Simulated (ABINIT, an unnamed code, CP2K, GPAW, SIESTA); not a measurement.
**Be2C (Fm-3m, 3 atoms in the cell) computed with different codes at matched settings**

Band-structure calculation.

```
Be2C
1.0
    0.00000     2.17000     2.17000
    2.17000     0.00000     2.17000
    2.17000     2.17000     0.00000
Be C
2 1
Cartesian
  1.08500   1.08500   1.08500
  3.25500   3.25500   3.25500
  0.00000   0.00000   0.00000
```

Shared settings, as the unnamed code writes them: kpoints.mp_grid.grid = 7 7 7; scf.occupations.method = fermi_dirac; scf.occupations.width = 0.05 eV. Potentials and cutoffs stand in the table.

| code | model | gap along the path (eV) | smallest direct gap (eV) | cutoff |
|---|---|---|---|---|
| unnamed code | PBE, default PAW files | 1.17 | 4.12 | default |
| SIESTA | GGA PBE, numerical atomic orbitals TZP, PseudoDojo PBE standard norm-conserving potentials (rewritten from UPF to PSML) | 1.19 | 4.02 | grid 350 Ry |
| GPAW | PBE, GPAW PAW datasets PBE (gpaw-data 1.0.1) | 1.16 | 4.09 | 950 eV |
| CP2K | PBE, GPW, DZVP-MOLOPT-SR-GTH basis, GTH-PBE potentials (GTH_POTENTIALS) | 2.49 | 3.97 | grid 600 Ry |
| ABINIT | PBE, norm-conserving pseudopotentials (PseudoDojo nc-sr-05 PBE standard) | 1.17 | 4.16 | 44 Ha |

The spread over the programs that give each value: gap along the path within 1.33 eV; smallest direct gap within 0.19 eV.

SIESTA and CP2K use small atom-centred bases, whose incompleteness enters pressures, forces and empty levels differently from a plane-wave cutoff.

In the gap along the path, CP2K stands apart from the plane-wave programs.

The starting cell has typed, rounded lattice constants, without a prior relaxation at this level.

Left out of this page: Quantum ESPRESSO, Elk and FLEUR (not drawn, or without a comparable value).

Keys are those of the unnamed code.
